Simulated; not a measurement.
System: rutile IrO₂. Method: PBE (PAW).

A relaxed, unreconstructed slab of the (110) face has 24 atoms, two equal faces of 20.368 Å² each and an energy of -104537.4307 eV. A bulk cell of 12 atoms with the same orientation and in-plane k mesh has -52270.5607 eV. Energies are extrapolated to zero smearing.

Run with plane-wave cutoff 500 eV, 14×8×1 k mesh (along the axes of the cell as run), Fermi–Dirac smearing 0.05 eV, scalar-relativistic PAW data made under PBE.

Worked out: γ = (E_slab − N E_bulk per atom)/2A = [-104537.4307 − 24 × (-52270.5607/12)]/(2 × 20.368) = 0.0906 eV/Å². With 16.022 J/m² per eV/Å² this is 1.45 J/m², or 1.85 eV per surface cell and face.

The program is a first-principles code.
